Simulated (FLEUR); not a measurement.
FLEUR run on Rh (Fm-3m, 1 atom in the cell): self-consistent single point.

Level of theory: PBE, all-electron FLAPW (FLEUR), scalar-relativistic valence in FLEUR.

```
Rh
1.0
    0.00000     1.93153     1.93153
    1.93153     0.00000     1.93153
    1.93153     1.93153     0.00000
Rh
1
Direct
  0.00000   0.00000   0.00000
```

Reference input (self-consistent single point, DFT, PBE, all-electron FLAPW (FLEUR), scalar-relativistic valence): Kmax = 4.2 1/bohr; GmaxXC = 16.8 1/bohr; xcFunctional = pbe; jspins = 1; l_soc = F; mode = hist; fermiSmearingEnergy = 0.00367493 Htr; mesh (inpgen div1-3) = 12 12 12; inpgen gamma flag = true; Gmax = 16.8 1/bohr; numbands = 0; maxIterBroyd = 25. This run's input differs from it in these lines:

```diff
@@ -61,2 +61,4 @@
          <lo type="SCLO" l="1" n="4" eDeriv="0"/>
+         <lo type="SCLO" l="0" n="5" eDeriv="2"/>
+         <lo type="SCLO" l="2" n="4" eDeriv="2"/>
       </species>
```

Log, with long lists cut:

```
 Iteration:     1   Distance:      17.43575468 me/bohr^3
 Iteration:     2   Distance:      15.25984917 me/bohr^3
 Iteration:     3   Distance:       5.51028671 me/bohr^3
 Iteration:     4   Distance:       2.96125554 me/bohr^3
 Iteration:     5   Distance:       1.87244827 me/bohr^3
   [... 4 lines left out ...]
 Iteration:    10   Distance:       0.00117067 me/bohr^3
 Iteration:    11   Distance:       0.00094929 me/bohr^3
 Iteration:    12   Distance:       0.00005388 me/bohr^3
 Iteration:    13   Distance:       0.00000427 me/bohr^3
 Run finished successfully
 Stop message:
   Structural relaxation: Done

[file out, last iteration]
             iter=     14
[...]
          total density-effective poten   -7.8379600723E+03
          total charge density-energy d   -1.3895642995E+02
 Updated energy parameters for spin:           1
[...]
 fermi energy and band-weighting factors:

[...]
FERMIE:
          first approx. to ef    (T=0)  :   0.496681 htr   (energy of the highest occ. eigenvalue)
          number of occ. states  (T=0)  :        547
          first approx. to seigv (T=0)  :  -3.813840 htr
          sum of weights of occ. states :   7.508102
          sum of semicore charge        :   0.000000 e
FERHIS:  Fermi-Energy by histogram:
          bandgap                     :   0.000196 htr
   [... lines left out ...]
          charge neutrality (T=0)     :   0.016204    (zero if the highest occ. eigenvalue is "entirely" occupied)
     EF_NEWTON:  Adjust Fermi-Energy by Newton-Method.
 Direct bandgap for spin            1 :    6.0041367190112327E-003  Htr
   [... lines left out ...]
 ---->    (input%tkb*entropy) TS=              0.0016691813 htr
 ---->    free energy=                     -4785.2711982701 htr
      extrapolation for T->0
 ---->    total electron energy=           -4785.2703636794 htr
 ***** TOTAL FORCES ON ATOMS *****
 TOTAL FORCE FOR ATOM TYPE=  1  X=  0.000   Y=  0.000   Z=  0.000
                       FX_TOT= 0.000000 FY_TOT= 0.000000 FZ_TOT= 0.000000
 Structural relaxation: Done
```

The run converged in 13 iterations. FLEUR gives forces in its relaxation mode, with a further iteration, so its stop message speaks of a relaxation. Against the reference run the free energy drops by 10.3 meV/atom.

The starting cell comes from a database of computed structures (which also holds hypothetical and non-ambient phases and stackings), without a prior relaxation at this level. Its lattice was rescaled by a random factor within 2.5 % of one. Spin polarisation is off. Values depend on the basis (sphere radii, cutoffs, local orbitals), which need not be converged. The log's line on a gap gives a spacing of levels on this mesh, which the program prints for metals too.
